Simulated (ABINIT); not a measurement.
Worked example: self-consistent single point of PbTe (I4mm, 2 atoms in the cell) in ABINIT.

Level of theory: PBE, norm-conserving pseudopotentials (PseudoDojo nc-sr-05 PBE standard) (plane waves; ABINIT).

```
CELL_PARAMETERS angstrom
      0.00000     3.22031     3.22031
      3.22031     0.00000     3.22031
      3.22031     3.22031     0.00000
ATOMIC_POSITIONS crystal
  Te 0.50776 0.50776 0.49224
  Pb 0.00000 0.00000 0.00000
```

Reference input (self-consistent single point, DFT, PBE, plane waves, norm-conserving pseudopotentials (PseudoDojo nc-sr-05 PBE standard)): pseudos = [Te.upf, Pb.upf]; ecut = 82 Ry; ixc = 11; occopt = 3; tsmear = 0.00183747 Ha; ngkpt = 3 3 3; nshiftk = 1; shiftk = 0 0 0; potentials = PseudoDojo nc-sr-05 PBE standard; nband = 21; kptopt = 1; nstep = 50. This run's input differs from it in these lines:

```diff
@@ -22,3 +22,3 @@
 kptopt 1
-ngkpt 3 3 3
+ngkpt 5 5 5
 nshiftk 1
```

Output, abridged:

```
--- !BeginCycle
solver: {iscf: 7, nstep: 50, nline: 4, wfoptalg: 0, }
tolerances: {tolvrs: 1.00E-11, }
...

     iter   Etot(hartree)      deltaE(h)  residm     vres2
 ETOT  1  -173.98502374791    -1.740E+02 7.845E-01 8.846E+01
 ETOT  2  -174.69762107305    -7.126E-01 1.879E-02 1.719E+01
 ETOT  3  -174.69945760708    -1.837E-03 7.854E-03 1.155E+00
 ETOT  4  -174.69953410726    -7.650E-05 3.289E-03 6.265E-02
 ETOT  5  -174.69953647172    -2.364E-06 2.452E-03 7.218E-03
   [... 4 lines left out ...]
 ETOT 10  -174.69953727133    -2.024E-11 2.250E-04 3.201E-09
 ETOT 11  -174.69953727133    -3.979E-13 1.626E-04 3.505E-10
 ETOT 12  -174.69953727133    -3.297E-12 7.821E-05 1.127E-11
 ETOT 13  -174.69953727133     3.638E-12 5.221E-05 1.038E-12
 At SCF step   13       vres2   =  1.04E-12 < tolvrs=  1.00E-11 =>converged.

 Cartesian components of stress tensor (hartree/bohr^3)
  sigma(1 1)= -8.50887494E-05  sigma(3 2)=  0.00000000E+00
  sigma(2 2)= -8.50887494E-05  sigma(3 1)=  0.00000000E+00
  sigma(3 3)= -8.86200032E-05  sigma(2 1)=  0.00000000E+00

 ----iterations are completed or convergence reached----

 reduced coordinates (array xred) for    2 atoms
       0.507763000006      0.507763000006      0.492236999994
       0.000000000000      0.000000000000      0.000000000000
 cartesian forces (eV/Angstrom) at end:
    1      0.00000000000000     0.00000000000000    -0.02499899222568
    2     -0.00000000000000    -0.00000000000000     0.02499899222568
 frms,max,avg= 1.4433175E-02 2.4998992E-02   0.000E+00  0.000E+00 -5.989E-06 e/A
   [... lines left out ...]
 Fermi (or HOMO) energy (hartree) =   0.19185   Average Vxc (hartree)=  -0.35976
   [... lines left out ...]
total_energy        : -1.74699537271327E+02
total_energy_eV     : -4.75381616885447E+03
band_energy         : -1.60141072038065E+01
...

-Cartesian components of stress tensor (GPa)         [Pressure=  2.5380E+00 GPa]
- sigma(1 1)= -2.50339701E+00  sigma(3 2)=  0.00000000E+00
- sigma(2 2)= -2.50339701E+00  sigma(3 1)=  0.00000000E+00
- sigma(3 3)= -2.60729007E+00  sigma(2 1)=  0.00000000E+00

 Calculation completed.
```

The run converged in 13 iterations. Against the reference run the free energy rises by 23.8 meV/atom, the pressure moves little (2.49 to 2.54 GPa), the largest force goes from 0.004 to 0.025 eV/Å and the gap on the mesh goes from 1.843 to 1.203 eV.

The starting cell has typed, rounded lattice constants, without a prior relaxation at this level. Its lattice was rescaled by up to half a per cent. One atom was moved a little off its site on purpose. Spin-orbit coupling is off. Another mesh or the band path of this cell gives a smaller gap, so this value is not converged in the mesh.

Cost on one core of a shared machine: roughly 70 s.
